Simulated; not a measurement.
The reference is GaSb in the zinc blende structure (space group F-43m, No. 216; a = 6.213 Å). Axes: x, y, z lie along the cube axes.

All numbers come from PBE (PAW; 420 eV plane waves; spin-orbit coupling left out).

Before the change:

```
Quantity                         Value
-----------------------------  -------
Pressure                       0.0 GPa
Shortest interatomic distance  2.690 Å
```

Modification: a pure shear with ε_xy = ε_yx = 0.0143; the atoms relax in the strained cell.

**Question.** What happens to the pressure?

**Answer.** The pressure (mean of the normal stresses, compression positive) remains 0.0 GPa.

**Question.** Estimate the effect on the valley order.

**Answer.** The valley order (the lowest conduction-band minima on the path, energy above the VBM, named in the base's zone) amounts to Γ 0.04 eV; L along [1-1-1] 0.13 eV; L along [111] 0.37 eV; a point along [001], about 0.9 Å⁻¹ from Γ 0.81 eV.

**Question.** How does this affect the energy relative to the base?

**Answer.** The energy goes up by 2.8 meV/atom.

**Question.** How does this affect the largest internal atomic displacement?

**Answer.** The largest internal atomic displacement comes out as 0.012 Å.

**Question.** What happens to the shortest interatomic distance?

**Answer.** The shortest interatomic distance drops by 0.011 Å (2.690 Å → 2.679 Å).

Spin-orbit coupling, missing from the scalar runs, can matter with Sb. Stability against distortions was not tested. All final runs are without spin polarisation.
